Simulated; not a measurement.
Step 4 of the relaxation of Yb on the Li site in ferroelectric LiNbO3, charge +1: positions (Å) and forces (eV/Å). Method: PBE, PAW (plane waves to 420 eV). 2×2×2 Γ-centred k-points, no spin polarisation. The relaxation began from the geometry relaxed at the charge before, with small random moves.

```
120
Lattice="-5.1906 8.9903 0.0000 10.3811 0.0000 0.0000 0.0000 0.0000 -14.0147" Properties=species:S:1:pos:R:3:forces:R:3 pbc="T T T"
Yb    -0.0028     0.0009    -3.2642   -0.0063   -0.0215   -0.0108
Li     0.0007     0.0015   -10.0937   -0.0131    0.0062    0.0240
Li     2.6015     1.4514    -5.3856   -0.0151    0.0165   -0.0398
Li     2.5916     1.4926   -12.4091    0.0161    0.0059    0.0219
Li     0.0177     2.9780    -0.7412   -0.0141    0.0067    0.0356
Li    -0.0301     3.0133    -7.7681    0.0274    0.0020    0.0024
Nb    -0.0037    -0.0021    -7.0044   -0.0641    0.0538    0.3505
Nb    -0.0007    -0.0029   -13.9981   -0.1069    0.0930   -0.0148
Nb     2.6895     1.5171    -2.3220    0.0783   -0.0118    0.0717
Nb     2.5879     1.4904    -9.3398   -0.0414    0.1066    0.0824
Nb     0.0267     3.1004    -4.7071    0.0489   -0.0069   -0.0739
Nb     0.0076     2.9960   -11.6664   -0.0469   -0.0253    0.0081
O      2.1259     0.0684    -3.8297    0.0481   -0.0142   -0.0227
O      3.2253     0.0380   -10.7779    0.0135   -0.0050   -0.0228
O      1.5897     0.1783    -8.4231    0.0666   -0.0177   -0.0967
O      3.6211     0.1560    -1.4233   -0.0438    0.0475   -0.0355
O      0.9791     1.2560    -1.4817   -0.0229    0.0286   -0.0209
O      4.2577     1.2881    -8.4535   -0.0331   -0.0200    0.0019
O     -0.6432     1.5424   -13.1375    0.0384   -0.0198   -0.0103
O      0.6310     1.5055    -6.0453    0.0050    0.0766    0.0126
O      1.0103     1.6615   -10.7795   -0.0036    0.0124   -0.0033
O      4.2133     1.6801    -3.7684   -0.0718   -0.0479    0.0698
O      1.6156     2.7768    -3.7457   -0.0029    0.0178   -0.0256
O      3.5342     2.7845   -10.7747    0.0004   -0.0125   -0.0161
O      1.9406     3.0290    -8.4560    0.0196   -0.0660   -0.0203
O      3.2723     3.0594    -1.4302   -0.0304   -0.0631   -0.0383
O     -1.5782     3.1965    -6.1569    0.0022    0.0063    0.0463
O      1.5853     3.1522   -13.1183   -0.0036    0.0032   -0.0165
O     -0.9402     4.2863   -13.1054   -0.0044    0.0214    0.0046
O      0.9353     4.2846    -6.1342   -0.0735   -0.0002    0.0566
Li     5.1975    -0.0308    -3.0289    0.0431    0.0054    0.0038
Li     5.1856     0.0041   -10.0815    0.0290   -0.0161    0.0013
Li     7.8150     1.5289    -5.3865    0.0175   -0.0324   -0.0301
Li     7.7846     1.5040   -12.4027    0.0025    0.0100    0.0043
Li     5.1897     3.0011    -0.6696    0.0002   -0.0118    0.0281
Li     5.1883     2.9962    -7.7655    0.0095    0.0104   -0.0206
Nb     5.1902     0.0281    -7.0324    0.1493   -0.0294   -0.1151
Nb     5.1853    -0.0086   -13.9762    0.0383    0.0417   -0.0536
Nb     7.7217     1.5775    -2.3198   -0.0587   -0.1684   -0.0984
Nb     7.7951     1.5007    -9.3431   -0.0298   -0.0635    0.1112
Nb     5.1885     3.0005    -4.6904    0.0003   -0.0677   -0.1826
Nb     5.1853     2.9981   -11.6562    0.0398    0.0138    0.0473
O      7.1653     0.0126    -3.7569    0.0165   -0.0496    0.0004
O      8.4346     0.0495   -10.7759   -0.0043   -0.0840   -0.0803
O      6.7898     0.1720    -8.4602   -0.0262    0.0126    0.0251
O      8.8039     0.2204    -1.4867    0.0056   -0.0158   -0.0102
O      6.0995     1.3028    -1.4364   -0.0284    0.0129    0.0653
O      9.4322     1.2904    -8.4231   -0.0276    0.0553   -0.1143
O      4.5477     1.5367   -13.1106   -0.0207   -0.0081    0.0179
O      5.8525     1.5346    -6.1196   -0.0299    0.0610    0.0439
O      6.2007     1.6742   -10.7796   -0.0074    0.0140   -0.0095
O      9.2627     1.8131    -3.8339   -0.0230    0.0148    0.0074
O      6.8167     2.8061    -3.7686    0.1056    0.0179    0.0652
O      8.7369     2.7801   -10.7818    0.0049    0.0151   -0.0239
O      7.1342     3.0473    -8.4588    0.0384    0.0050    0.0301
O      8.4305     3.0567    -1.4293    0.0458    0.1412    0.0828
O      3.6008     3.1585    -6.1182   -0.0115    0.0043    0.0104
O      6.7777     3.1717   -13.1083    0.0076    0.0313    0.0000
O      4.2429     4.2838   -13.1072   -0.0414    0.0144   -0.0184
O      6.1224     4.2934    -6.1199    0.0112    0.0155    0.0254
Li    -2.5756     4.5168    -3.0194   -0.0060    0.0264   -0.0268
Li    -2.5968     4.5019   -10.0837   -0.0025   -0.0102    0.0116
Li    -0.0019     5.9930    -5.4302    0.0115    0.0020    0.0046
Li    -0.0035     5.9952   -12.3817    0.0074    0.0025    0.0042
Li    -2.6220     7.4779    -0.7222    0.0203    0.0174   -0.0157
Li    -2.5649     7.5077    -7.7669   -0.0132   -0.0340   -0.0027
Nb    -2.6173     4.4846    -7.0303   -0.0591   -0.0384   -0.1607
Nb    -2.5917     4.5036   -13.9736    0.0347   -0.1272    0.0298
Nb    -0.0026     5.9877    -2.2910    0.0525    0.1113   -0.0486
Nb    -0.0015     5.9951    -9.3415    0.0220    0.0380   -0.0101
Nb    -2.5124     7.4243    -4.7043   -0.1763   -0.1624    0.0004
Nb    -2.6030     7.4901   -11.6649    0.0097   -0.0380    0.1265
O     -0.6605     4.5813    -3.7749   -0.0063   -0.0192   -0.0235
O      0.6474     4.5332   -10.7929   -0.0150   -0.0119   -0.0100
O     -1.0215     4.6752    -8.4696   -0.0078    0.0006    0.0277
O      1.0128     4.6573    -1.4278   -0.0082   -0.0372    0.0089
O     -1.6626     5.7872    -1.4228    0.0017    0.0016   -0.0204
O      1.6511     5.7675    -8.4661   -0.0067    0.0085   -0.0040
O     -3.2512     6.0417   -13.1127   -0.0301    0.0402   -0.0144
O     -1.9512     6.0418    -6.1381    0.0349    0.0785    0.0934
O     -1.5896     6.1664   -10.7908   -0.0243    0.0315   -0.0267
O      1.5529     6.1256    -3.7805   -0.0265   -0.0472    0.0352
O     -0.8917     7.2713    -3.7763   -0.0084    0.0081   -0.0157
O      0.9412     7.2870   -10.7897    0.0674   -0.0099   -0.0488
O     -0.6330     7.5387    -8.4671   -0.0048   -0.0184    0.0024
O      0.6525     7.5338    -1.4296   -0.0377   -0.0409    0.0011
O     -4.2065     7.6947    -6.0379    0.0863   -0.0375   -0.0173
O     -1.0168     7.6638   -13.1007    0.0159   -0.0193   -0.0032
O     -3.5452     8.7750   -13.1226    0.0756   -0.0178   -0.0137
O     -1.6300     8.7560    -6.1489   -0.0663    0.0234    0.0414
Li     2.5724     4.4871    -3.0293   -0.0287    0.0288   -0.0018
Li     2.5907     4.4950   -10.0861    0.0012    0.0034    0.0137
Li     5.1517     6.0146    -5.4002   -0.0005    0.0217   -0.0112
Li     5.1918     5.9964   -12.4104   -0.0292   -0.0238    0.0236
Li     2.5938     7.5204    -0.7291   -0.0039   -0.0128   -0.0054
Li     2.5848     7.4602    -7.7616   -0.0059    0.0285   -0.0014
Nb     2.6151     4.4841    -7.0355    0.0629   -0.0224   -0.0390
Nb     2.5829     4.4980   -13.9773    0.1147    0.0627    0.0291
Nb     5.1587     5.9016    -2.3234   -0.0105    0.1180    0.0504
Nb     5.1855     6.0037    -9.3410    0.0575   -0.0434    0.0995
Nb     2.4888     7.4578    -4.7050   -0.0225    0.1600   -0.0875
Nb     2.5964     7.4998   -11.6673   -0.1167    0.0661    0.1342
O      4.5438     4.5021    -3.7588   -0.0643    0.0748    0.0568
O      5.8293     4.5381   -10.7807   -0.0141    0.0021   -0.0040
O      4.1774     4.6564    -8.4559   -0.0111    0.0483    0.0018
O      6.2014     4.6371    -1.4202   -0.0222    0.0028   -0.0389
O      3.5196     5.7855    -1.4224   -0.0124   -0.0545    0.0087
O      6.8401     5.7937    -8.4606   -0.0139    0.0132    0.0279
O      1.9460     6.0330   -13.0997   -0.0007   -0.0264   -0.0186
O      3.2142     6.0281    -6.1577   -0.0070   -0.0410    0.0076
O      3.6043     6.1816   -10.7728   -0.0043   -0.0161   -0.0482
O      6.7845     6.2065    -3.7428    0.1144    0.0713   -0.0900
O      4.1806     7.1165    -3.8370    0.0276   -0.0316    0.0338
O      6.1212     7.2835   -10.7746    0.0447    0.0252   -0.0543
O      4.5503     7.5253    -8.4181   -0.0394   -0.0657   -0.1221
O      5.7869     7.5274    -1.4834    0.0130   -0.0833   -0.0243
O      1.0190     7.6563    -6.1432   -0.0209   -0.0360    0.0428
O      4.1679     7.6691   -13.1308    0.0203   -0.0290   -0.0089
O      1.6597     8.7904   -13.1168    0.0123   -0.0345   -0.0153
O      3.5681     8.7910    -6.0466   -0.0043   -0.0496   -0.0170
```

The cell's energy here lies 0.023 eV above the relaxed end, reached after 7 steps.
